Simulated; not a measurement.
zinc blende MgTe, (110) cell, strained to Sn (MgTe held in this type, which need not be the stable form; held in plane at the lattice of Sn) (the substrate's cell is 0.1 % off cubic on its mesh, so the two in-plane strains differ): strain +2.33 and +2.18 % in plane, -1.85 % along the normal after relaxing.

```yaml
crystal:
  lattice:
    - [4.71039, 0.00000, 0.00000]
    - [0.00000, 6.65201, 0.00000]
    - [0.00000, 0.00000, 4.51814]
  atoms:
    - { symbol: Mg, position: [0.00000, 0.00340, 0.00000] }
    - { symbol: Te, position: [0.50000, 0.24660, 0.00000] }
    - { symbol: Mg, position: [0.50000, 0.50340, 0.50000] }
    - { symbol: Te, position: [0.00000, 0.74660, 0.50000] }
```

Methods: PBE (plane waves to 420 eV, PAW); PBE with spin-orbit coupling (plane waves to 420 eV, PAW); HSE06 (plane waves to 420 eV, PAW). Geometries and values that name no level are of the first. Values not marked SOC have no spin–orbit coupling. Its k-point mesh 7×5×7, Fermi–Dirac width 0.01 eV. HSE06 ran on meshes of its own (4×3×5); its edges and gaps are taken over the mesh and over extra points off it, mostly where PBE has its edges.

All levels ran on one geometry.

```json
[
 {"level": "PBE", "mesh": "7×5×7", "gap (eV)": "2.06", "valence edge over the mean potential (eV)": "-0.41", "conduction edge (eV)": "1.64"},
 {"level": "HSE06", "mesh": "4×3×5", "gap (eV)": "(withheld)", "valence edge over the mean potential (eV)": "(withheld)", "conduction edge (eV)": "(withheld)"},
 {"level": "PBE+SOC", "mesh": "7×5×7", "gap (eV)": "1.85", "valence edge over the mean potential (eV)": "-0.20", "conduction edge (eV)": "1.65"}
]
```

Task: Fill in the missing entries.

Result: 
- HSE06, gap (eV): 2.88
- HSE06, valence edge over the mean potential (eV): -0.94
- HSE06, conduction edge (eV): 1.94
